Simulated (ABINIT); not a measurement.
## A self-consistent single point of TiSi₂ (Fddd, 6 atoms in the cell) with ABINIT

Computed with PBE, norm-conserving pseudopotentials (PseudoDojo nc-sr-05 PBE standard) (plane waves; ABINIT).

Input as run:

```
# TiSi2, PseudoDojo nc-sr-05 PBE standard
pp_dirpath "./"
pseudos "Ti.upf, Si.upf"
acell 3*1.0
rprim
        -0.0000000000    7.9537136394    8.2345496182
         4.6157637738    0.0000000000    8.2345496182
         4.6157637738    7.9537136394    0.0000000000
natom 6
ntypat 2
znucl 22 14
typat 1 1 2 2 2 2
xred
         0.5000000000    0.5000000000    0.5000000000
         0.7500000000    0.7500000000    0.7500000000
         0.8374300000    0.1625700000    0.8374300000
         0.1625700000    0.8374300000    0.1625700000
         0.4125700000    0.0874300000    0.4125700000
         0.0874300000    0.4125700000    0.0874300000
ecut 42
occopt 7
tsmear 0.00734986
nband 27
kptopt 1
ngkpt 7 7 7
nshiftk 1
shiftk 0 0 0
nstep 60
tolvrs 1.0e-12
prtwf 0
prtden 0
prtvol 1
enunit 2
```

Log, with long lists cut:

```
 Symmetries : space group Fd d d (# 70); Bravais oF (face-center ortho.)

 -outvars: echo values of preprocessed input variables --------
            acell      1.0000000000E+00  1.0000000000E+00  1.0000000000E+00 Bohr
             ecut      4.20000000E+01 Hartree
           enunit           2
              ixc     -101130
         kptrlatt        7    0    0      0    7    0      0    0    7
          kptrlen      6.43721598E+01
            natom           6
            nband          27
            ngfft          72      72      72
             nkpt          64
            nstep          60
             nsym           8
           ntypat           2
           occopt           7
            rprim     -0.0000000000E+00  7.9537136394E+00  8.2345496182E+00
                       4.6157637738E+00  0.0000000000E+00  8.2345496182E+00
                       4.6157637738E+00  7.9537136394E+00  0.0000000000E+00
          spgroup          70
           tolvrs      1.00000000E-12
           tsmear      7.34986000E-03 Hartree
            typat      1  1  2  2  2  2
             xred      5.0000000000E-01  5.0000000000E-01  5.0000000000E-01
                       7.5000000000E-01  7.5000000000E-01  7.5000000000E-01
                       8.3743000000E-01  1.6257000000E-01  8.3743000000E-01
                       1.6257000000E-01  8.3743000000E-01  1.6257000000E-01
                       4.1257000000E-01  8.7430000000E-02  4.1257000000E-01
                       8.7430000000E-02  4.1257000000E-01  8.7430000000E-02
            znucl       22.00000   14.00000

== DATASET  1 ==================================================================

 Real(R)+Recip(G) space primitive vectors, cartesian coordinates (Bohr,Bohr^-1):
 R(1)=  0.0000000  7.9537136  8.2345496  G(1)= -0.1083244  0.0628637  0.0607198
 R(2)=  4.6157638  0.0000000  8.2345496  G(2)=  0.1083244 -0.0628637  0.0607198
 R(3)=  4.6157638  7.9537136  0.0000000  G(3)=  0.1083244  0.0628637 -0.0607198
 Unit cell volume ucvol=  6.0462120E+02 bohr^3
 Angles (23,13,12)=  7.57931297E+01  5.30669013E+01  5.11399690E+01 degrees

 getcut: wavevector=  0.0000  0.0000  0.0000  ngfft=  72  72  72
         ecut(hartree)=     42.000   => boxcut(ratio)=   2.15619

12 -101130 2 -1 1586                          pspcod,pspxc,lmax,lloc,mmax
     nproj     2     2     2

12 -101130 2 -1 1510                          pspcod,pspxc,lmax,lloc,mmax
     nproj     2     2     2

   2.66943017E+03                                ecore*ucvol(ha*bohr**3)

 newkpt: prtvol=0 or 1, do not print more k-points.
_setup2: Arith. and geom. avg. npw (full set) are    7860.155    7860.145

--- !BeginCycle
solver: {iscf: 7, nstep: 60, nline: 4, wfoptalg: 0, }
tolerances: {tolvrs: 1.00E-12, }
...

     iter   Etot(hartree)      deltaE(h)  residm     vres2
 ETOT  1  -135.38263607458    -1.354E+02 1.213E-01 1.769E+03
 ETOT  2  -133.94881613726     1.434E+00 1.360E-01 2.758E+04
 ETOT  3  -135.66898980859    -1.720E+00 2.037E-02 1.327E+03
 ETOT  4  -135.75510538227    -8.612E-02 1.047E-02 4.345E+00
 ETOT  5  -135.75618708664    -1.082E-03 4.215E-03 6.869E-02
 ETOT  6  -135.75624368820    -5.660E-05 4.294E-03 4.160E-01
   [... 10 lines left out ...]
 ETOT 17  -135.75627670814     2.785E-12 1.065E-03 1.999E-11
 ETOT 18  -135.75627670814     1.421E-13 7.306E-04 1.285E-11
 ETOT 19  -135.75627670814     2.132E-12 6.973E-04 6.643E-12
 ETOT 20  -135.75627670814    -2.643E-12 8.075E-04 1.245E-12
 ETOT 21  -135.75627670815    -1.933E-12 4.504E-04 2.634E-13

 At SCF step   21       vres2   =  2.63E-13 < tolvrs=  1.00E-12 =>converged.

 Cartesian components of stress tensor (hartree/bohr^3)
  sigma(1 1)=  2.14959981E-04  sigma(3 2)=  0.00000000E+00
  sigma(2 2)=  2.13898494E-04  sigma(3 1)=  0.00000000E+00
  sigma(3 3)=  2.46752978E-04  sigma(2 1)=  0.00000000E+00

 ----iterations are completed or convergence reached----

 reduced coordinates (array xred) for    6 atoms
       0.500000000000      0.500000000000      0.500000000000
       0.750000000000      0.750000000000      0.750000000000
       0.837430000000      0.162570000000      0.837430000000
       0.162570000000      0.837430000000      0.162570000000
       0.412570000000      0.087430000000      0.412570000000
       0.087430000000      0.412570000000      0.087430000000
 cartesian forces (eV/Angstrom) at end:
    1      0.00000000000000    -0.00000000000000    -0.00000000000000
    2      0.00000000000000    -0.00000000000000    -0.00000000000000
    3     -0.00000000000000     0.01816006737910     0.00000000000000
    4     -0.00000000000000    -0.01816006737910     0.00000000000000
    5      0.00000000000000    -0.01816006737910    -0.00000000000000
    6      0.00000000000000     0.01816006737910    -0.00000000000000
 frms,max,avg= 8.5607379E-03 1.8160067E-02   0.000E+00  0.000E+00  0.000E+00 e/A
 length scales=  1.000000000000  1.000000000000  1.000000000000 bohr
              =  0.529177208590  0.529177208590  0.529177208590 angstroms
 Fermi (or HOMO) energy (hartree) =   0.32047   Average Vxc (hartree)=  -0.41787
 Eigenvalues (hartree) for nkpt=  64  k points:
 kpt#   1, nband= 27, wtk=  0.00292, kpt=  0.0000  0.0000  0.0000 (reduced coord)
  -1.75486   -1.75409   -0.88595   -0.88544   -0.88289   -0.88271   -0.88245   -0.88182
  -0.12753    0.07864    0.10769    0.13181    0.14515    0.18113    0.18913    0.23020
   0.24117    0.24528    0.25622    0.27226    0.28890    0.39036    0.42595    0.42673
   0.43707    0.43949    0.44830
      occupation numbers for kpt#   1
   2.00000    2.00000    2.00000    2.00000    2.00000    2.00000    2.00000    2.00000
   2.00000    2.00000    2.00000    2.00000    2.00000    2.00000    2.00000    2.00000
   2.00000    2.00000    2.00000    2.00000    2.00000    0.00000    0.00000    0.00000
   0.00000    0.00000    0.00000
 prteigrs : prtvol=0 or 1, do not print more k-points.

 Fermi (or HOMO) energy (eV) =   8.72053   Average Vxc (eV)= -11.37074
 Eigenvalues (   eV  ) for nkpt=  64  k points:
 kpt#   1, nband= 27, wtk=  0.00292, kpt=  0.0000  0.0000  0.0000 (reduced coord)
 -47.75205  -47.73116  -24.10793  -24.09410  -24.02467  -24.01980  -24.01256  -23.99563
  -3.47030    2.13986    2.93045    3.58674    3.94971    4.92866    5.14650    6.26398
   6.56259    6.67434    6.97220    7.40867    7.86141   10.62235   11.59075   11.61187
  11.89318   11.95909   12.19894
 prteigrs : prtvol=0 or 1, do not print more k-points.

--- !EnergyTerms
comment             : Components of total free energy in Hartree
kinetic             :  5.32988669642374E+01
hartree             :  3.28459131648308E+01
xc                  : -2.37875230195907E+01
Ewald energy        : -9.60799662301345E+01
psp_core            :  4.41504559450827E+00
local_psp           : -1.09768278526953E+02
non_local_psp       :  3.32163484449495E+00
internal            : -1.35754307208607E+02
'-kT*entropy'       : -1.96949953891598E-03
total_energy        : -1.35756276708146E+02
total_energy_eV     : -3.69411615690974E+03
band_energy         : -1.36277565671705E+01
...

-Cartesian components of stress tensor (GPa)         [Pressure= -6.6257E+00 GPa]
- sigma(1 1)=  6.32433991E+00  sigma(3 2)=  0.00000000E+00
- sigma(2 2)=  6.29310989E+00  sigma(3 1)=  0.00000000E+00
- sigma(3 3)=  7.25972202E+00  sigma(2 1)=  0.00000000E+00

 Calculation completed.
```

The run converged in 21 iterations.

The starting cell comes from a database of computed structures (which also holds hypothetical and non-ambient phases and stackings), without a prior relaxation at this level. Its lattice was rescaled by a random factor within 2.5 % of one. Spin polarisation is off. With a pressure of about -7 GPa the cell is away from its equilibrium volume at this level.

Cost on one core of a shared machine: roughly 10 min.
